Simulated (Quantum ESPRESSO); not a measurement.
# Variants of one calculation on Co2NiSe4 (C2/m, 7 atoms in the cell)

```yaml
crystal:
  lattice:
    - [6.11291, -1.77195, 0.00000]
    - [6.11291, 1.77195, 0.00000]
    - [-2.98377, 0.00000, 5.34138]
  atoms:
    - { symbol: Co, position: [0.25986, 0.25986, 0.27562] }
    - { symbol: Co, position: [0.74014, 0.74014, 0.72438] }
    - { symbol: Ni, position: [0.00000, 0.00000, 0.00000], spin: 2.0 }
    - { symbol: Se, position: [0.12918, 0.12918, 0.46050] }
    - { symbol: Se, position: [0.87082, 0.87082, 0.53950] }
    - { symbol: Se, position: [0.36369, 0.36369, 0.02556] }
    - { symbol: Se, position: [0.63631, 0.63631, 0.97444] }
```
(The spins are starting values, not results.)

Base run A: LDA (PZ), PSlibrary PAW (LDA) pseudopotentials (Quantum ESPRESSO), self-consistent single point.

Its settings: ecutwfc = 55 Ry; ecutrho = 330 Ry; occupations = smearing; smearing = marzari-vanderbilt; degauss = 0.0073499 Ry; nspin = 2; K_POINTS = automatic 7 7 5 0 0 0; conv_thr = 1e-10 Ry; mixing_beta = 0.3.

The starting cell comes from a database of computed structures (which also holds hypothetical and non-ambient phases and stackings), without a prior relaxation at this level. The starting moments vanished: the run ended non-magnetic, which need not be the lowest state. In the base run, with a pressure of about -8 GPa the cell is away from its equilibrium volume at this level.

ΔF is the free energy per atom less that of run A. 

Run C samples the zone with one k-point and run B with a 2×2×1 mesh, both too coarse for so small a cell. Their energies and moments aren't converged with the mesh, so run B's lower free energy doesn't show that a magnetic state is more stable.

```json
[
 {"run": "A", "K_POINTS": "automatic 7 7 5 0 0 0", "ΔF (meV/atom)": "0.00", "pressure (GPa)": "-7.72", "largest force (eV/Å)": "0.175", "size of the net moment (μB/atom)": "0.00", "k-points": "72"},
 {"run": "B", "K_POINTS": "automatic 2 2 1 0 0 0", "ΔF (meV/atom)": "-18.5", "pressure (GPa)": "-8.62", "largest force (eV/Å)": "0.334", "size of the net moment (μB/atom)": "0.10", "k-points": "3"},
 {"run": "C", "K_POINTS": "gamma", "ΔF (meV/atom)": "1402.9", "pressure (GPa)": "4.60", "largest force (eV/Å)": "2.189", "size of the net moment (μB/atom)": "0.28", "k-points": "1"}
]
```

Run C against A: The free energy rises by 1.40 eV/atom, the pressure goes from -7.72 to 4.60 GPa, the largest force goes from 0.175 to 2.189 eV/Å and the size of the net moment goes from 0.00 to 0.28 μB/atom.

Run B against A: The free energy falls by 18.5 meV/atom, the pressure goes from -7.72 to -8.62 GPa, the largest force goes from 0.175 to 0.334 eV/Å and the size of the net moment goes from 0.00 to 0.10 μB/atom.
